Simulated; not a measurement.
Start from SiS2 (space group I-42d, No. 122; a = 5.556 Å, c = 8.694 Å). Axes: x, y, z lie along a, b, c of the conventional cell.

Computed with r2SCAN/PAW, no spin-orbit coupling, earlier PAW set.

The change: tensor shear ε_yz = −0.50 % (engineering shear γ = -0.0100); the atoms relax in the strained cell.

Predict the stress tensor and what it implies for the stiffness.

Stress of the strained cell less that of the base (GPa, compression positive):
```
   0.01    0.00    0.00
   0.00    0.01    0.36
   0.00    0.36    0.01
```

Then −Δσ/γ with γ = 2ε = -0.0100 gives relaxed-ion elastic constants: C44 ≈ 36 GPa.

Stability against distortions was not tested.
